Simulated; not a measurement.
Start of a relaxation of (InSb)5/(CdTe)3 zinc blende (110) superlattice on InSb (the substrate's cell is 0.3 % off cubic on its mesh, so the two in-plane strains differ):

```
CELL_PARAMETERS angstrom
      4.69647     0.00000     0.00000
      0.00000     6.62475     0.00000
      0.00000     0.00000    18.76782
ATOMIC_POSITIONS crystal
  In 0.00000 0.00000 0.00000
  Sb 0.50000 0.25000 0.00000
  In 0.50000 0.50000 0.12512
  Sb 0.00000 0.75000 0.12512
  In 0.00000 0.00000 0.25024
  Sb 0.50000 0.25000 0.25024
  In 0.50000 0.50000 0.37536
  Sb 0.00000 0.75000 0.37536
  In 0.00000 0.00000 0.50048
  Sb 0.50000 0.25000 0.50048
  Cd 0.50000 0.50000 0.62544
  Te 0.00000 0.75000 0.62544
  Cd 0.00000 0.00000 0.75024
  Te 0.50000 0.25000 0.75024
  Cd 0.50000 0.50000 0.87504
  Te 0.00000 0.75000 0.87504
```

Computed with PBE (plane waves to 420 eV, PAW). Scalar-relativistic, without spin–orbit coupling. Its k-point mesh 7×5×2, Fermi–Dirac width 0.01 eV.

Held fixed: cell quantities a, b, angles; free forces relaxed under 0.02 eV/Å.

**Question.** What does it relax into, and how much energy is released?

**Answer.** The energy falls by 0.068 eV, and the end has space group Pmm2, which the start had and the run cannot lower.

```
CELL_PARAMETERS angstrom
      4.69647     0.00000     0.00000
      0.00000     6.62475     0.00000
      0.00000     0.00000    18.77513
ATOMIC_POSITIONS crystal
  In 0.00000 0.00263 0.00431
  Sb 0.50000 0.24807 0.99818
  In 0.50000 0.48689 0.12471
  Sb 0.00000 0.73788 0.12528
  In 0.00000 0.98948 0.25024
  Sb 0.50000 0.24015 0.25024
  In 0.50000 0.48689 0.37577
  Sb 0.00000 0.73788 0.37520
  In 0.00000 0.00263 0.49617
  Sb 0.50000 0.24807 0.50230
  Cd 0.50000 0.50534 0.62223
  Te 0.00000 0.76098 0.62616
  Cd 0.00000 0.01964 0.75024
  Te 0.50000 0.26715 0.75024
  Cd 0.50000 0.50534 0.87826
  Te 0.00000 0.76098 0.87432
```
